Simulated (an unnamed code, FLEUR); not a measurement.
## Code comparison for YbNi₄Au (F-43m, 6 atoms in the cell)

Self-consistent single point.

```xyz
6
Lattice="2.4368 1.4069 3.9793 -2.4368 1.4069 3.9793 0.0000 -2.8138 3.9793" Properties=species:S:1:pos:R:3 pbc="T T T"
Yb     0.0000     0.0000     2.9845
Ni     0.0000     1.4070     5.4715
Ni    -1.2185    -0.7035     5.4715
Ni     1.2185    -0.7035     5.4715
Ni     0.0000     0.0000     7.4612
Au     0.0000     0.0000     0.0000
```

Shared settings, as the unnamed code writes them: kpoints.mp_grid.grid = 3 3 3; scf.occupations.method = gaussian; scf.occupations.width = 0.272 eV. Potentials and cutoffs stand in the table.

```csv
code,model,largest force (eV/Å),cutoff
unnamed code,"PBEsol, PAW files made with PBE",0.207,default
FLEUR,"PBEsol, all-electron FLAPW (FLEUR), scalar-relativistic valence",0.211,Kmax 3.8 1/bohr
```

In both runs spin-orbit coupling and spin polarisation are off, so no magnetic state was tried.

The spread over the programs that give each value: largest force within 0.004 eV/Å.

FLEUR treats all electrons, but the usual bases taken here (sphere radii, linearisation, local orbitals, empty states) were not tested for convergence, so the values are no reference for the others.

On the base mesh (7 7 7) the unnamed code gave a largest force of 0.134 eV/Å.

The unnamed code's force on the 3 3 3 mesh is far from that, so the coarse mesh isn't converged: the table compares the programs at equal settings.

The starting cell comes from a database of computed structures (which also holds hypothetical and non-ambient phases and stackings), without a prior relaxation at this level.

Keys are those of the unnamed code.
